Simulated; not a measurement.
End structure of CO on the 1x1 (110) surface of rutile TiO2 (cut with top plane O), one in a 2x1 cell, started at the site 'over O at depth 1.2 Å':

Host crystal: rutile TiO2, with a band gap (PBE, scalar-relativistic without spin-orbit coupling).

```
CELL_PARAMETERS angstrom
      5.92763     0.00000     0.00000
      0.00000     6.56689     0.00000
      0.00000     0.00000    31.50000
ATOMIC_POSITIONS crystal
  O  0.00000 0.00000 0.29869
  O  0.50000 0.00000 0.29869
  O  0.25000 0.68846 0.33664
  O  0.75000 0.68846 0.33664
  O  0.25000 0.31154 0.33664
  O  0.75000 0.31154 0.33664
  Ti 0.00000 0.50000 0.34831
  Ti 0.50000 0.50000 0.34831
  Ti 0.25000 0.00000 0.33246
  Ti 0.75000 0.00000 0.33246
  O  0.00000 0.00000 0.38055
  O  0.50000 0.00000 0.38055
  O  0.00000 0.50000 0.40535
  O  0.50000 0.50000 0.40535
  O  0.25000 0.19592 0.44574
  O  0.75000 0.19592 0.44574
  O  0.25000 0.80408 0.44574
  O  0.75000 0.80408 0.44574
  Ti 0.00000 0.00000 0.43812
  Ti 0.50000 0.00000 0.43812
  Ti 0.25000 0.50000 0.45163
  Ti 0.75000 0.50000 0.45163
  O  0.00000 0.50000 0.48751
  O  0.50000 0.50000 0.48751
  O  0.00014 0.00018 0.51246
  O  0.49986 0.00018 0.51246
  O  0.25000 0.69602 0.55424
  O  0.75000 0.69600 0.55416
  O  0.25000 0.30425 0.55430
  O  0.75000 0.30427 0.55424
  Ti 0.99996 0.50026 0.56182
  Ti 0.50004 0.50026 0.56182
  Ti 0.25000 0.00026 0.54837
  Ti 0.75000 0.00021 0.54835
  O  0.99961 0.99997 0.59462
  O  0.50039 0.99997 0.59462
  O  0.99958 0.50063 0.61940
  O  0.50042 0.50063 0.61940
  O  0.25000 0.18924 0.66270
  O  0.75000 0.18873 0.66334
  O  0.25000 0.81158 0.66315
  O  0.75000 0.81163 0.66343
  Ti 0.00020 0.00084 0.65169
  Ti 0.49980 0.00084 0.65169
  Ti 0.25000 0.50133 0.66733
  Ti 0.75000 0.50119 0.66749
  O  0.00032 0.49960 0.70127
  O  0.49967 0.49960 0.70127
  C  0.25000 0.11150 0.77422
  O  0.25000 0.19172 0.80612
```

Set-up: 50 atoms, 12.7 Å thick at the start under the adsorbate; mesh 4x3x1; 0.01 eV smearing; dipole correction on; single point; on the structure that PBE left under its start's symmetry; no spin, no spin-orbit, no U, no dispersion correction. At the end no host atom lies within bonding distance: CO floats off the row of five-fold Ti atoms, held there by symmetry. This is not its known site, C down on top of a five-fold Ti, where it binds more strongly. In PBE it is, or lies within 0.03 eV of, the lowest of the starts that converged; the order may differ at this level.

A negative adsorption energy means that the adsorbate is more stable on the surface than in its reference.

Problem. Estimate the adsorption energy against CO(g) at the same level that r2SCAN, at the PBE geometry returns for this input.

Solution. -0.077 eV

Problem. What change of the step from the bottom to the top vacuum level, against the clean slab does r2SCAN, at the PBE geometry give?

Solution. -0.17 eV
